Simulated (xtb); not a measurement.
xtb 6.7.1, GFN2-xTB: CC(C)[N]C(C)C, charge -1, multiplicity 1, 21 atoms. The geometry is a generated start, not checked to be a minimum at this level.

| Quantity | Value |
|---|---|
| run flags | --grad |
| method | GFN2-xTB |
| --acc | 1 (default) |
| --etemp (K) | 300 (default) |
| basis functions | 42 |
| valence electrons | 44 |

```xyz
21

C      1.8362     1.2204     0.0397
C      1.1523    -0.1758     0.3003
C      2.2406    -1.2441     0.0380
N      0.0218    -0.4516    -0.4755
C     -1.2043    -0.1815     0.1276
C     -1.7400     1.3049    -0.0034
C     -2.2913    -1.0891    -0.4794
H      1.1310     2.0256     0.2241
H      2.7068     1.3669     0.6845
H      2.1520     1.2749    -0.9990
H      0.9394    -0.1880     1.4175
H      1.8598    -2.2248     0.3139
H      3.1550    -1.0442     0.6028
H      2.4710    -1.2562    -1.0247
H     -1.2039    -0.3686     1.2577
H     -2.7486     1.4046     0.4079
H     -1.7534     1.5863    -1.0548
H     -1.0810     1.9858     0.5302
H     -2.0047    -2.1322    -0.3580
H     -2.3758    -0.8837    -1.5442
H     -3.2631    -0.9297    -0.0052
```

Charge -1 and multiplicity 1 are set for this test and not shown to be the ground state.

One run each on 1 thread. Values of broydamp tried: 0.02, 0.05, 0.1, 0.2, 0.4 (default), 0.6, 0.8, 1.

Question: Predict the course of the SCC iterations along this series.

Answer: Fewest SCC iterations, within one of each other: 0.4 (default) with 9, 0.6 with 10, 0.8 with 10, 1 with 10. The count rises to 15 at 0.02. All converge to one solution.

```
broydamp       SCC iterations            end
-------------  --------------  -------------
0.02                       15  same solution
0.05                       14  same solution
0.1                        13  same solution
0.2                        11  same solution
0.4 (default)               9  same solution
0.6                        10  same solution
0.8                        10  same solution
1                          10  same solution
```
